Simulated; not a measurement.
A self-consistent single point of HfCuSi₂ (P4/nmm, 8 atoms in the cell) with the unnamed code.

Computed with LDA (PW92), PAW files made with PBE (plane waves; the unnamed code).

```yaml
crystal:
  lattice:
    - [3.66138, 0.00000, 0.00000]
    - [0.00000, 3.66138, 0.00000]
    - [0.00000, 0.00000, 8.96353]
  atoms:
    - { symbol: Hf, position: [0.00000, 0.50000, 0.26585] }
    - { symbol: Hf, position: [0.50000, 0.00000, 0.73415] }
    - { symbol: Si, position: [0.50000, 0.50000, 0.50000] }
    - { symbol: Si, position: [0.00000, 0.00000, 0.50000] }
    - { symbol: Si, position: [0.50000, 0.00000, 0.17018] }
    - { symbol: Si, position: [0.00000, 0.50000, 0.82982] }
    - { symbol: Cu, position: [0.00000, 0.00000, 0.00000] }
    - { symbol: Cu, position: [0.50000, 0.50000, 0.00000] }
```

Reference input (self-consistent single point, DFT, PBEsol, plane waves, PAW files made with PBE): basis.ecutwfc = 420 eV; kpoints.mp_grid.grid = 8 8 3; hamiltonian.xc = pbesol; hamiltonian.pseudopotentials = {kind: paw} (the program's default PAW files); scf.occupations.method = fermi_dirac; scf.occupations.width = 0.136 eV. This run's input differs from it in these lines:

Unnamed-code input:
```diff
@@ -20,3 +20,3 @@
 hamiltonian:
-  xc: pbesol
+  xc: lda
   pseudopotentials: { paw: { folder: ./paw }, kind: paw }
```

Output (repeated stretches shortened):

```
SCF iter   1: F=—  HF=-46562.278498 eV  |F-HF|=—  |Δ(HF+E_count)|=         —  Δρ=1.09e0  dr2=1.99e3  ethr=3.10e-3  ⟨swp⟩=6.2  Hψ=7603  notcnv=0
all-band conjugate gradients solve this SCF's bands
preconditioner: auto → Kerker (q_TF=auto, 2.672 Å⁻¹)
SCF iter   2: F=—  HF=-46513.996158 eV  |F-HF|=—  |Δ(HF+E_count)|=    4.83e1  Δρ=2.64e-1  dr2=1.58e2  ethr=3.10e-3  ⟨swp⟩=4.0  Hψ=5105  notcnv=0
   [... lines left out ...]
SCF iter  11: F=—  HF=-46505.482776 eV  |F-HF|=—  |Δ(HF+E_count)|=   6.99e-5  Δρ=1.94e-4  dr2=5.51e-5  ethr=1.83e-7  ⟨swp⟩=2.0  Hψ=2636  notcnv=0  defer=29
SCF iter  12: F=—  HF=-46505.482772 eV  |F-HF|=—  |Δ(HF+E_count)|=   3.50e-6  Δρ=2.53e-5  dr2=6.80e-7  ethr=5.20e-8  ⟨swp⟩=2.0  Hψ=2427  notcnv=0  defer=29
SCF iter  13: F=—  HF=-46505.482772 eV  |F-HF|=—  |Δ(HF+E_count)|=   2.96e-7  Δρ=5.33e-6  dr2=3.71e-8  ethr=9.43e-11  ⟨swp⟩=11.0  Hψ=9944  notcnv=0
SCF iter  14: F=-46505.482772 eV  HF=-46505.482772 eV  |F-HF|=6.48e-9  |Δ(HF+E_count)|=   1.84e-8  Δρ=1.95e-6  dr2=8.01e-9  ethr=3.50e-11  ⟨swp⟩=4.0  Hψ=6284  notcnv=0
SCF 1 converged in 14 iterations: F = -46505.482772 eV  dr2 = 8.01e-9
Free energy (F): -46505.482772 eV
Internal energy: -46505.316584 eV  (E = F + TS)
E sigma→0 (E₀):  -46505.399678 eV
Entropy (-TS):   -0.166188 eV (-20.773 meV/atom)
Fermi energy:    14.479535 eV
--- Forces (eV/Å), atoms counted from 1 ---
  atom   1  Hf     0.00000000     0.00000000    -0.05243305
  atom   2  Hf     0.00000000     0.00000000     0.05243305
  atom   3  Si     0.00000000     0.00000000     0.00000000
  atom   4  Si     0.00000000     0.00000000     0.00000000
  atom   5  Si    -0.00000000     0.00000000     0.03502443
  atom   6  Si    -0.00000000     0.00000000    -0.03502443
  atom   7  Cu     0.00000000     0.00000000     0.00000000
  atom   8  Cu     0.00000000     0.00000000     0.00000000
--- Stress (GPa, compression-positive) ---
       -5.280271       0.000000       0.000000
        0.000000      -5.280271       0.000000
        0.000000       0.000000      -5.916618
  P = ⅓ Tr σ = -5.4924 GPa (-54.924 kbar)
  The stress holds the Pulay correction. Without it, at fixed plane waves, as pw.x and ABINIT print it: P = -5.5284 GPa
```

The run converged in 14 iterations. Against the reference run the pressure goes from -1.75 to -5.49 GPa and the largest force goes from 0.205 to 0.052 eV/Å.

The starting cell comes from a database of computed structures (which also holds hypothetical and non-ambient phases and stackings), without a prior relaxation at this level. Spin polarisation is off. With a pressure of about -5 GPa the cell is away from its equilibrium volume at this level. The unnamed code's pressure includes its estimate of the finite-basis (Pulay) stress.
